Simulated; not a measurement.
Start from MoS2 (space group P6_3/mmc, No. 194; layered, stacked along the Cartesian z axis).

```
MoS2
1.0
    3.14934     0.00000     0.00000
   -1.57467     2.72741     0.00000
    0.00000     0.00000    12.08946
Mo S
2 4
Direct
  0.66667   0.33333   0.75000
  0.33333   0.66667   0.25000
  0.66667   0.33333   0.37952
  0.33333   0.66667   0.87952
  0.33333   0.66667   0.62048
  0.66667   0.33333   0.12048
```

Cartesian axes are those of the cell as printed.

Method: PBE-D3(BJ) (PAW; 420 eV plane waves; scalar-relativistic without spin-orbit coupling).

Before the change:

The band gap is 0.77 eV.

Now apply this change: a pure shear with ε_xz = ε_zx = 0.0100, atoms relaxed at fixed cell.

Task: How does this affect the band gap?

Result: The band gap is nearly the same (0.77 eV against 0.78 eV).

Task: How does this affect the stress?

Result: The stress (xx, yy, zz, yz, xz, xy; compression positive) is (0.00, 0.02, 0.05, 0.00, -0.40, 0.00) GPa.

Task: Estimate the effect on the largest internal atomic displacement.

Result: The largest internal atomic displacement amounts to 0.030 Å.

Task: Estimate the effect on the energy relative to the base.

Result: The energy goes up by 0.4 meV/atom.

The cells carry an imposed strain or load. Whether these cells are dynamically stable was not tested.
